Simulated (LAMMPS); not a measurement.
MD from the crystal across the composition of Si (diamond structure) with a share x of Si sites Ge; all at 300 K and zero pressure.

Computed with classical MD, pair style tersoff, file SiCGe.tersoff (SiCGe.tersoff-Si(D)-Ge) (LAMMPS).

| x | volume | state | enthalpy | T (K) |
|---|---|---|---|---|
| 0.1 | 20.3942 ± 0.0004 Å³/atom | crystal; no diffusion seen in 30 ps | -4.4714 ± 0.0001 eV/atom | 300 |
| 0.25 | 20.7693 ± 0.0003 Å³/atom | crystal; no diffusion seen in 30 ps | -4.3515 ± 0.0001 eV/atom | 300 |
| 0.5 | 21.4184 ± 0.0004 Å³/atom | crystal; no diffusion seen in 30 ps | -4.1545 ± 0.0001 eV/atom | 300 |
| 0.75 | 22.0919 ± 0.0002 Å³/atom | crystal; no diffusion seen in 30 ps | -3.9615 ± 0.0001 eV/atom | 300 |
| 0.9 | 22.5164 ± 0.0006 Å³/atom | crystal; no diffusion seen in 30 ps | -3.8470 ± 0.0001 eV/atom | 300 |

Caution: the random arrangement on this lattice is imposed, and need not be a phase that exists in equilibrium.

States go by the mean squared displacement: a species diffuses where it passes 1.5 Å², still rises and gives D over 1e-6 cm²/s; a crystal has left its structure where atoms lie 0.35 Å off their sites on average or a cubic box changes its shape by 3 %, or the axial ratios of another lie 8 % off the starting cell's, which the potential's own relaxation can also do.

Uncertainties are statistical and leave out the potential's own error.
